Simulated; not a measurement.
Start of a relaxation of TaS2 on MoSSe (MoSSe trigonal-prismatic (1H); TaS2 trigonal-prismatic (1H); with Se of the lower layer towards S of the upper; layers strained to one cell):

```xyz
6
Lattice="3.2171 0.0000 0.0000 -1.6086 2.7861 0.0000 0.0000 0.0000 27.4900" Properties=species:S:1:pos:R:3 pbc="T T T"
S      1.6086     0.9287     9.0000
Mo     0.0000     1.8574    10.5300
Se     1.6086     0.9287    12.2500
S      0.0000     1.8574    15.3500
Ta     0.0000     0.0000    16.9200
S      0.0000     1.8574    18.4900
```

These are PBE (plane waves to 420 eV, PAW) values and carry that method's errors. No spin–orbit coupling; the runs are not spin-polarised. Its k-point mesh 15×15×1, Fermi–Dirac width 0.05 eV. A dipole correction is on.

Without a dispersion term the force test is met over a range of spacings. Held fixed: the whole cell; free forces relaxed under 0.012 eV/Å.

### Question
What does it relax into, and how much energy is released?

### Answer
The energy falls by 0.044 eV, and the end has space group P3m1, which the start had and the run cannot lower; the largest move of an atom within the cell is 0.370 Å (S6).

```xyz
6
Lattice="3.2171 0.0000 0.0000 -1.6086 2.7861 0.0000 0.0000 0.0000 27.4900" Properties=species:S:1:pos:R:3 pbc="T T T"
S      1.6086     0.9287     8.6577
Mo     0.0000     1.8574    10.1969
Se     1.6086     0.9287    11.9138
S      0.0000     1.8574    15.6540
Ta     0.0000     0.0000    17.2573
S      0.0000     1.8574    18.8602
```
